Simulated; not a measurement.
zinc blende ZnS, (001) cell, strained to ZnTe (held in plane at the lattice of ZnTe): strain +13.53 and +13.53 % in plane, -17.06 % along the normal after relaxing.

```xyz
4
Lattice="4.3699 0.0000 0.0000 0.0000 4.3699 0.0000 0.0000 0.0000 4.5147" Properties=species:S:1:pos:R:3 pbc="T T T"
Zn     0.0000     0.0000     0.0000
S      2.1850     0.0000     1.1287
Zn     2.1850     2.1850     2.2573
S      0.0000     2.1850     3.3860
```

Values marked by level come from PBE (plane waves to 420 eV, PAW); HSE06 (plane waves to 420 eV, PAW). Geometries and values that name no level are of the first. Spin–orbit coupling is left out; PBE gaps are too small against experiment. Its k-point mesh 7×7×6, Fermi–Dirac width 0.01 eV. HSE06 ran on meshes of its own (5×5×4); its edges and gaps are taken over the mesh and over extra points off it, mostly where PBE has its edges.

All levels ran on one geometry.

| level | mesh | gap (eV) | valence edge over the mean potential (eV) | conduction edge (eV) |
|---|---|---|---|---|
| PBE | 7×7×6 | 1.05 | 1.94 | 2.99 |
| HSE06 | 5×5×4 | ___ | ___ | ___ |

Question: Complete the blanks.

Answer: 
- HSE06, gap (eV): 2.18
- HSE06, valence edge over the mean potential (eV): 1.27
- HSE06, conduction edge (eV): 3.45
